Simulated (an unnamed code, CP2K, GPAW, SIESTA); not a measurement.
One structure in several programs: ZnGa₂Se₄ (I-4, 7 atoms in the cell)

Band-structure calculation.

```yaml
crystal:
  lattice:
    - [-2.73430, 2.73430, 5.38515]
    - [2.73430, -2.73430, 5.38515]
    - [2.73430, 2.73430, -5.38515]
  atoms:
    - { symbol: Zn, position: [0.50000, 0.50000, 0.00000] }
    - { symbol: Ga, position: [0.25000, 0.75000, 0.50000] }
    - { symbol: Ga, position: [0.00000, 0.00000, 0.00000] }
    - { symbol: Se, position: [0.63213, 0.12506, 0.02155] }
    - { symbol: Se, position: [0.87494, 0.89649, 0.50707] }
    - { symbol: Se, position: [0.10351, 0.61058, 0.97845] }
    - { symbol: Se, position: [0.38942, 0.36787, 0.49293] }
```

Shared settings, as the unnamed code writes them: kpoints.mp_grid.grid = 3 3 3; scf.occupations.method = fermi_dirac; scf.occupations.width = 0.05 eV. Potentials and cutoffs stand in the table.

| code | model | gap along the path (eV) | smallest direct gap (eV) | cutoff |
|---|---|---|---|---|
| GPAW | PBEsol, GPAW PAW datasets PBEsol (made by gpaw-setup) | 1.66 | 1.66 | 850 eV |
| CP2K | PBEsol, GPW, DZVP-MOLOPT-SR-GTH basis, GTH-PBE potentials (GTH_POTENTIALS) | 1.57 | 1.57 | grid 600 Ry |
| SIESTA | GGA PBEsol, numerical atomic orbitals DZP, PseudoDojo PBEsol standard norm-conserving potentials (rewritten from UPF to PSML) | 1.74 | 1.74 | grid 400 Ry |
| unnamed code | PBEsol, PAW files made with PBE | 1.63 | 1.63 | 420 eV |

The spread over the programs that give each value: gap along the path within 0.17 eV; smallest direct gap within 0.17 eV.

CP2K and SIESTA use small atom-centred bases, whose incompleteness enters pressures, forces and empty levels differently from a plane-wave cutoff.

The starting cell comes from a database of computed structures (which also holds hypothetical and non-ambient phases and stackings), without a prior relaxation at this level. Its lattice was rescaled by a random factor within 2.5 % of one.

Keys are those of the unnamed code.
